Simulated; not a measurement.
Consider this model of molten titania (Ti₃₀O₆₀). The frame is taken from the liquid, at a set temperature of 2600 K (mean kinetic temperature of the stretch 2530 K), run with the CHGNet potential and a short-range wall. O atoms were pushed apart under 1.9 Å during the dynamics, to hinder bonds among them. The volume is set by the preparation, not predicted. It is a model cell: composition and starting density were chosen by hand, and all elements were melted together. The stretch lasted under a few ps.

```yaml
crystal:
  lattice:
    - [10.65826, 0.00000, 0.00000]
    - [0.00000, 10.65826, 0.00000]
    - [0.00000, 0.00000, 10.65826]
  atoms:
    - { symbol: Ti, position: [0.97306, 0.63735, 0.55288] }
    - { symbol: Ti, position: [0.58393, 0.71784, 0.27678] }
    - { symbol: Ti, position: [0.96171, 0.88284, 0.45639] }
    - { symbol: Ti, position: [0.53053, 0.16771, 0.54416] }
    - { symbol: Ti, position: [0.49427, 0.46952, 0.45782] }
    - { symbol: Ti, position: [0.65661, 0.91757, 0.93109] }
    - { symbol: Ti, position: [0.28276, 0.46884, 0.73755] }
    - { symbol: Ti, position: [0.25806, 0.75702, 0.47784] }
    - { symbol: Ti, position: [0.38535, 0.71820, 0.06858] }
    - { symbol: Ti, position: [0.28241, 0.28362, 0.04474] }
    - { symbol: Ti, position: [0.56910, 0.15473, 0.15963] }
    - { symbol: Ti, position: [0.12988, 0.90866, 0.69419] }
    - { symbol: Ti, position: [0.75023, 0.39533, 0.92628] }
    - { symbol: Ti, position: [0.89808, 0.61556, 0.12126] }
    - { symbol: Ti, position: [0.17498, 0.95752, 0.98289] }
    - { symbol: Ti, position: [0.96884, 0.18399, 0.96893] }
    - { symbol: Ti, position: [0.05125, 0.34038, 0.49475] }
    - { symbol: Ti, position: [0.50060, 0.42582, 0.17623] }
    - { symbol: Ti, position: [0.45987, 0.06684, 0.85643] }
    - { symbol: Ti, position: [0.76608, 0.35355, 0.20555] }
    - { symbol: Ti, position: [0.86751, 0.00724, 0.75381] }
    - { symbol: Ti, position: [0.38742, 0.70721, 0.77501] }
    - { symbol: Ti, position: [0.23386, 0.52306, 0.27216] }
    - { symbol: Ti, position: [0.19202, 0.19880, 0.70672] }
    - { symbol: Ti, position: [0.83072, 0.16663, 0.40077] }
    - { symbol: Ti, position: [0.73248, 0.32106, 0.69384] }
    - { symbol: Ti, position: [0.55404, 0.94652, 0.40518] }
    - { symbol: Ti, position: [0.65663, 0.71320, 0.56327] }
    - { symbol: Ti, position: [0.79131, 0.68151, 0.84641] }
    - { symbol: Ti, position: [0.13410, 0.82838, 0.21925] }
    - { symbol: O, position: [0.04483, 0.77067, 0.62100] }
    - { symbol: O, position: [0.30366, 0.02481, 0.85159] }
    - { symbol: O, position: [0.93653, 0.72012, 0.38094] }
    - { symbol: O, position: [0.92075, 0.62830, 0.95954] }
    - { symbol: O, position: [0.77191, 0.13123, 0.73704] }
    - { symbol: O, position: [0.65048, 0.28867, 0.85115] }
    - { symbol: O, position: [0.91136, 0.99309, 0.35168] }
    - { symbol: O, position: [0.38150, 0.46548, 0.32706] }
    - { symbol: O, position: [0.60010, 0.37184, 0.61038] }
    - { symbol: O, position: [0.42320, 0.78834, 0.36683] }
    - { symbol: O, position: [0.73535, 0.17612, 0.24437] }
    - { symbol: O, position: [0.81033, 0.48994, 0.08673] }
    - { symbol: O, position: [0.28885, 0.30332, 0.83430] }
    - { symbol: O, position: [0.59875, 0.03926, 0.02175] }
    - { symbol: O, position: [0.50886, 0.13463, 0.71600] }
    - { symbol: O, position: [0.03790, 0.51994, 0.18164] }
    - { symbol: O, position: [0.48500, 0.82766, 0.15812] }
    - { symbol: O, position: [0.88560, 0.31646, 0.32481] }
    - { symbol: O, position: [0.74095, 0.69082, 0.17458] }
    - { symbol: O, position: [0.55004, 0.64056, 0.46061] }
    - { symbol: O, position: [0.44184, 0.04880, 0.49930] }
    - { symbol: O, position: [0.13816, 0.87400, 0.41902] }
    - { symbol: O, position: [0.67558, 0.81992, 0.41165] }
    - { symbol: O, position: [0.07224, 0.83803, 0.05313] }
    - { symbol: O, position: [0.06379, 0.91415, 0.83595] }
    - { symbol: O, position: [0.87921, 0.31868, 0.84003] }
    - { symbol: O, position: [0.79475, 0.84155, 0.76899] }
    - { symbol: O, position: [0.97149, 0.47250, 0.55511] }
    - { symbol: O, position: [0.51973, 0.72430, 0.67464] }
    - { symbol: O, position: [0.05187, 0.04130, 0.04748] }
    - { symbol: O, position: [0.95936, 0.00220, 0.60099] }
    - { symbol: O, position: [0.20665, 0.61725, 0.44494] }
    - { symbol: O, position: [0.39597, 0.53397, 0.61684] }
    - { symbol: O, position: [0.22802, 0.95570, 0.17377] }
    - { symbol: O, position: [0.69781, 0.55668, 0.87950] }
    - { symbol: O, position: [0.13957, 0.39233, 0.37316] }
    - { symbol: O, position: [0.52696, 0.90391, 0.82802] }
    - { symbol: O, position: [0.27667, 0.44907, 0.08736] }
    - { symbol: O, position: [0.02910, 0.15272, 0.80029] }
    - { symbol: O, position: [0.67258, 0.07134, 0.45683] }
    - { symbol: O, position: [0.43866, 0.24934, 0.22161] }
    - { symbol: O, position: [0.82922, 0.25253, 0.57306] }
    - { symbol: O, position: [0.14893, 0.14485, 0.56516] }
    - { symbol: O, position: [0.81534, 0.64514, 0.60971] }
    - { symbol: O, position: [0.27731, 0.82093, 0.65144] }
    - { symbol: O, position: [0.13425, 0.23730, 0.08120] }
    - { symbol: O, position: [0.16877, 0.37899, 0.63077] }
    - { symbol: O, position: [0.87262, 0.28383, 0.06103] }
    - { symbol: O, position: [0.43144, 0.31151, 0.48896] }
    - { symbol: O, position: [0.46159, 0.59996, 0.16558] }
    - { symbol: O, position: [0.23581, 0.62638, 0.79168] }
    - { symbol: O, position: [0.28566, 0.79944, 0.92840] }
    - { symbol: O, position: [0.42443, 0.20528, 0.99364] }
    - { symbol: O, position: [0.44927, 0.63119, 0.92138] }
    - { symbol: O, position: [0.61872, 0.42556, 0.30737] }
    - { symbol: O, position: [0.52640, 0.02460, 0.26565] }
    - { symbol: O, position: [0.82710, 0.05595, 0.94642] }
    - { symbol: O, position: [0.23080, 0.67679, 0.18665] }
    - { symbol: O, position: [0.72281, 0.78845, 0.98349] }
    - { symbol: O, position: [0.65180, 0.34597, 0.07772] }
```

All values below come from PBE, scalar-relativistic without spin-orbit coupling (plane waves to 420 eV, PAW). Sampling: the zone centre alone; Fermi-Dirac width 0.1 eV; no spin polarisation.

What static pressure (without the ions' kinetic part) does the frame have on this sampling and cutoff?

1.35 GPa

Which atoms bear the largest forces, and how large is the r.m.s. force component?

Ti8 (6.68 eV/Å along [0.63, 0.77, 0.04]), Ti23 (5.67 eV/Å along [-0.83, -0.13, -0.54]), O90 (5.46 eV/Å along [-0.97, -0.15, 0.20]), O59 (4.91 eV/Å along [0.88, 0.11, -0.46]), O72 (4.85 eV/Å along [0.37, -0.14, -0.92]), O49 (4.78 eV/Å along [-0.59, 0.11, 0.80]), Ti5 (4.72 eV/Å along [-0.20, -0.74, 0.64]), O54 (4.71 eV/Å along [-0.09, -0.71, 0.70]). The r.m.s. component is 1.74 eV/Å.
